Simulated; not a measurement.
A structure of MgB2 (0 0 1) on rock-salt MgO (1 1 1) (film strained to the substrate, started from cuts of the bulks and a machine-learned relaxation; slabs Mg6O5 and Mg2B6, which can lie off the formulas) off equilibrium:

```yaml
crystal:
  lattice:
    - [3.00776, 0.00000, -0.05419]
    - [1.50388, 2.60480, -0.10839]
    - [-1.05528, -0.09217, 23.17097]
  atoms:
    - { symbol: Mg, position: [0.60611, 0.04748, 0.03666] }
    - { symbol: Mg, position: [0.97457, 0.41705, 0.14511] }
    - { symbol: Mg, position: [0.34402, 0.77930, 0.25121] }
    - { symbol: Mg, position: [0.71310, 0.14104, 0.35790] }
    - { symbol: Mg, position: [0.08103, 0.50387, 0.46402] }
    - { symbol: Mg, position: [0.44657, 0.87495, 0.57247] }
    - { symbol: O, position: [0.29059, 0.73499, 0.09418] }
    - { symbol: O, position: [0.65961, 0.09857, 0.19890] }
    - { symbol: O, position: [0.02871, 0.46016, 0.30456] }
    - { symbol: O, position: [0.39699, 0.82198, 0.41023] }
    - { symbol: O, position: [0.76417, 0.18611, 0.51496] }
    - { symbol: Mg, position: [0.50024, 0.93451, 0.72719] }
    - { symbol: B, position: [0.80704, 0.23580, 0.65069] }
    - { symbol: B, position: [0.14052, 0.56894, 0.65034] }
    - { symbol: Mg, position: [0.54912, 0.99103, 0.88198] }
    - { symbol: B, position: [0.85819, 0.29603, 0.80459] }
    - { symbol: B, position: [0.19121, 0.62954, 0.80460] }
    - { symbol: B, position: [0.91084, 0.35455, 0.95886] }
    - { symbol: B, position: [0.24406, 0.68848, 0.95846] }
```

All values below come from PBE (plane waves to 420 eV, PAW). No spin–orbit coupling; the runs are not spin-polarised. Its k-point mesh 12×12×1, Fermi–Dirac width 0.05 eV.

### Question
What forces act on the atoms (eV/Å, in the order given), and what is the pressure?

### Answer
```csv
atom,Fx,Fy,Fz
Mg1,-0.014,0.015,0.352
Mg2,0.003,0.001,0.443
Mg3,0.003,0.007,0.224
Mg4,-0.005,-0.005,-0.222
Mg5,-0.005,-0.001,-0.443
Mg6,0.017,-0.013,-0.348
O7,-0.017,-0.046,-0.913
O8,-0.010,-0.016,-0.265
O9,-0.003,0.000,0.000
O10,0.007,0.017,0.266
O11,0.020,0.048,0.911
Mg12,-0.026,-0.019,0.199
B13,0.022,0.019,-0.002
B14,-0.012,0.003,-0.246
Mg15,0.034,0.009,-0.198
B16,-0.007,-0.002,-0.120
B17,0.006,0.002,0.119
B18,0.015,0.012,0.231
B19,-0.028,-0.030,0.012
```

Pressure: 2.53 GPa.
